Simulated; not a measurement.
The starting structures come from a database of crystals and need not be the phases stable at ambient conditions.

Input:

```
BeS
1.0
    3.44382     0.00000     0.00000
    0.00000     3.44382     0.00000
    1.72191     1.72191     2.43515
Be S
1 1
Direct
  0.00000   0.00000   0.00000
  0.25000   0.75000   0.50000
```

Space group of this cell: F-43m, zinc blende. The cell is taken as given.

The current runs along the normal of the first two printed vectors, the (001) plane. All runs by the program, plane waves and PAW, without spin-orbit coupling; the base is r2SCAN. κ is given only for the runs with a 10×10 k-mesh across the current; a dash marks runs on a coarser one, whose κ can't be compared at this level of detail.

| run | mean pressure (GPa) | gap (eV) | mid-gap κ (1/Å) |
|---|---|---|---|
| base | -0.1 | 3.59 | 0.329 |
| all lengths scaled by 0.98 | 6.5 | 3.45 | 0.321 |
| all lengths scaled by 1.02 | -5.3 | [?] | – |
| lda in place of r2scan | -4.3 | [?] | [?] |
| lengths across the current scaled by 0.98, ions clamped | 4.1 | 3.40 | 0.325 |
| lengths across the current scaled by 1.02, ions clamped | -3.7 | 3.51 | – |
| lengths along the current scaled by 0.97, ions clamped | 3.0 | 3.25 | 0.324 |
| lengths along the current scaled by 1.03, ions clamped | -2.8 | 3.53 | 0.330 |
| pbesol in place of r2scan | -1.9 | [?] | [?] |

Problem. Some entries are withheld; supply them.

Solution. 
- all lengths scaled by 1.02, gap (eV): 3.71
- lda in place of r2scan, gap (eV): 2.92
- lda in place of r2scan, mid-gap κ (1/Å): 0.294
- pbesol in place of r2scan, gap (eV): 2.95
- pbesol in place of r2scan, mid-gap κ (1/Å): 0.294
